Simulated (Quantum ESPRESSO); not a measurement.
A working Quantum ESPRESSO input for HoIr2 (Fd-3m, 6 atoms in the cell) (DFT, PBEsol, plane waves, SSSP 1.1.2 efficiency (PBE) pseudopotentials):

```fortran
&CONTROL
   calculation = 'scf'
   prefix = 'hoir2'
   outdir = './work'
   pseudo_dir = './'
   tprnfor = .true.
   tstress = .true.
/
&SYSTEM
   ibrav = 0
   nat = 6
   ntyp = 2
   ecutwfc = 50
   ecutrho = 400
   occupations = 'smearing'
   smearing = 'cold'
   degauss = 0.0036749
   nspin = 2
   starting_magnetization(1) = 0.190
   input_dft = 'pbesol'
/
&ELECTRONS
   conv_thr = 1.0d-9
   mixing_beta = 0.3
/
ATOMIC_SPECIES
Ho   164.9303  Ho.GGA-PBE-paw-v1.0.UPF
Ir   192.2170  Ir_pbe_v1.2.uspp.F.UPF
CELL_PARAMETERS {angstrom}
   0.0000000000     3.7515000000     3.7515000000
   3.7515000000     0.0000000000     3.7515000000
   3.7515000000     3.7515000000     0.0000000000
ATOMIC_POSITIONS {crystal}
Ho    0.0000000000    0.0000000000    0.0000000000
Ho    0.2500000000    0.2500000000    0.2500000000
Ir    0.6250000000    0.6250000000    0.6250000000
Ir    0.1250000000    0.6250000000    0.6250000000
Ir    0.6250000000    0.6250000000    0.1250000000
Ir    0.6250000000    0.1250000000    0.6250000000
K_POINTS {automatic}
3 3 3  0 0 0
```

The run converged in 32 iterations: free energy E − TS -32232.0051 eV; Fermi level (on the code's own zero) 20.45 eV; pressure -2.69 GPa; size of the cell's spin moment 7.98 μB; site moments (μB, in the program's spheres or projections) Ho 3.67, Ho 3.67, Ir 0.17, Ir 0.17, Ir 0.17, Ir 0.17. Each of these slips is then made, one at a time:

(1)
```diff
-Ir    0.6250000000    0.6250000000    0.6250000000
-Ir    0.1250000000    0.6250000000    0.6250000000
-Ir    0.6250000000    0.6250000000    0.1250000000
-Ir    0.6250000000    0.1250000000    0.6250000000
+Ir    0.6200000000    0.6200000000    0.6200000000
+Ir    0.1200000000    0.6200000000    0.6200000000
+Ir    0.6200000000    0.6200000000    0.1200000000
+Ir    0.6200000000    0.1200000000    0.6200000000
```

(2)
```diff
-CELL_PARAMETERS {angstrom}
-   0.0000000000     3.7515000000     3.7515000000
-   3.7515000000     0.0000000000     3.7515000000
-   3.7515000000     3.7515000000     0.0000000000
+CELL_PARAMETERS {bohr}
+   0.0000000000     3.7514994204     3.7514994204
+   3.7514994204     0.0000000000     3.7514994204
+   3.7514994204     3.7514994204     0.0000000000
```

Q: What happens in each case?

A: 
(1) A symmetry setting or precision that does not fit the structure. The run converged in 53 iterations without an error; against the sound input the free energy goes down by 2.4 meV/atom, the pressure goes from -2.69 to -2.21 GPa, the largest force goes from 0.000 to 0.254 eV/Å and the size of the net moment stays at 1.33 μB/atom. The forces push the atoms back towards their proper sites, so the shift itself costs energy. The fall points to another electronic state of the open f shell, which the lower symmetry allows, and doesn't mean that the rounded positions are better. The full log also holds: “c_bands:  1 eigenvalues not converged”.

(2) Cell lengths in the wrong unit (bohr against Å). The run converged in 40 iterations without an error; against the sound input the free energy rises by 213 eV/atom, the pressure goes from -2.69 to 25450 GPa and the size of the net moment goes from 1.33 to 0.12 μB/atom.

The starting cell comes from a database of published, mostly measured structures (it also holds non-ambient and calculated ones), without a prior relaxation at this level. Spin-orbit coupling is off. The magnetic order is the one reached from the typed start; others were not searched systematically. With U or open f shells several self-consistent states can exist. The f electrons are in the valence without U or exact exchange, which can misplace them near the Fermi level. Spin-orbit terms, which matter for f shells, are left out. Without a gap this mesh is coarse (it stands for a supercell whose shortest vector is 16 Å).

Left out of this page: 3 runs of the series outside the window shown, repeating another row's setting, or not comparable; 1 run of the series unsound by tests on forces, stress, charge or solver warnings; 1 run of the series stopped by limits of time or memory.
